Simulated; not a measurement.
Results of r²SCAN (PAW) for ZrAg (P4/nmm, No. 129).

Run with plane-wave cutoff 500 eV, 16×16×8 k mesh (along the axes of the cell as run), Fermi–Dirac smearing 0.1 eV, no spin polarisation, scalar-relativistic PAW data made under PBE.

Computed at the level's own relaxed cell.

Problem. Estimate the equilibrium volume per atom, lattice parameter a and lattice parameter c that the calculation returns.

Solution. 
* **equilibrium volume per atom**: 20.01 Å³/atom
* **lattice parameter a**: 3.480 Å
* **lattice parameter c**: 6.609 Å

The run finds no gap.

Static lattice: no zero-point or thermal effects.

Cost on a shared machine: very roughly 3 core-minutes.
